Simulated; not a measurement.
CuI under load in the wurtzite structure (space group P6_3mc; hypothetical at this pressure, where real CuI takes other phases), PBEsol with spin-orbit coupling, rigid bands. Condition of this run: hydrostatic pressure 10 GPa (the target of the relaxation). Band gap 1.45 eV, N_c = 1.60e18 cm⁻³ and N_v = 9.28e18 cm⁻³ at 300 K, conductivity masses along z (a = (3.98, 0.00, 0.00) Å; b = (-1.99, 3.44, 0.00) Å; c = (0.00, 0.00, 6.63) Å) of 0.134 mₑ (electrons) and 1.03 mₑ (holes). Take k_BT = 0.02585 eV.

Q: A film of it is 8 nm thick, with its normal along the direction named. Estimate the confinement energies in an infinite well.

A: ħ²π²/(2m t²) = 0.376 eV·nm²/(m/mₑ × t²) gives 43.8 meV for electrons and 5.70 meV for holes, so the gap would widen to about 1.50 eV. Finite barriers and nonparabolic bands lower this, and with several valleys or bands the heaviest mass along the normal sets the lowest level, not this average.

Q: What built-in voltage has an abrupt junction with N_A = 1e16 and N_D = 1e17 cm⁻³, all dopants ionised?

A: V_bi = E_g/e − (k_BT/e) ln(N_c N_v/(N_A N_D)) = 1.45 − 0.02585 × 9.61 = 1.20 V, for the computed gap.

Q: What thermal injection velocity √(2k_BT/πm) limits a ballistic channel along the direction named?

A: 1.47e7 cm/s for electrons and 5.30e6 cm/s for holes, a ratio of √(m_h/m_e) = 2.77, for dilute carriers.

Rigid bands with the computed gap; masses take one relaxation time for all states.
